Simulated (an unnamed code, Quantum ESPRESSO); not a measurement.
An unnamed-code input for a self-consistent single point of PbF2 (P1, 3 atoms in the cell) (DFT, PBE, plane waves, default PAW files):

Unnamed-code input:
```yaml
# PbF2
crystal:
  lattice:
    - [0.00000000, 2.97000000, 2.97000000]
    - [2.97000000, 0.00000000, 2.97000000]
    - [2.97000000, 2.97000000, 0.00000000]
  atoms:
    - { symbol: Pb, position_ang: [-0.01168101, 0.05160078, -0.00274131] }
    - { symbol: F, position_ang: [1.50323580, 1.44941049, 1.45220229] }
    - { symbol: F, position_ang: [4.44844818, 4.43899170, 4.49053902] }
kpoints:
  mp_grid: { grid: [7, 7, 7] }
hamiltonian:
  xc: pbe
  pseudopotentials: { kind: paw }
scf:
  occupations: { method: fermi_dirac, width: 0.0015 Ry }
output:
  forces: true
  eigenvalues: true
  stress: true
```

Q: Translate this input to Quantum ESPRESSO.

A: This is the input that was run; spellings and numerical settings could be chosen otherwise.

```fortran
&control
   calculation = 'scf',
   prefix = 'pwscf',
   outdir = './work',
   pseudo_dir = './',
   tprnfor = .true.,
   tstress = .true.,
/
&system
   ibrav = 0,
   nat = 3,
   ntyp = 2,
   ecutwfc = 55,
   ecutrho = 440,
   occupations = 'smearing',
   smearing = 'fermi-dirac',
   degauss = 0.00147,
/
&electrons
   conv_thr = 1.0d-10,
   mixing_beta = 0.4,
/
ATOMIC_SPECIES
Pb   207.2000  Pb.pbe-dn-kjpaw_psl.0.2.2.UPF
F     18.9984  f_pbe_v1.4.uspp.F.UPF
CELL_PARAMETERS angstrom
   0.000000000     2.970000000     2.970000000
   2.970000000     0.000000000     2.970000000
   2.970000000     2.970000000     0.000000000
ATOMIC_POSITIONS crystal
Pb    0.010192000   -0.011115000    0.007182000
F     0.235417000    0.253540000    0.252600000
F     0.754391000    0.757575000    0.740219000
K_POINTS automatic
7 7 7  0 0 0
```

Basis, cutoffs, solver keys and any potentials are the target program's own. This input uses DFT, PBE, plane waves, SSSP 1.1.2 efficiency (PBE) pseudopotentials. The width in Ry is rounded to four decimals.

The starting cell has typed, rounded lattice constants, without a prior relaxation at this level. For this run, on top of that: atoms moved at random.
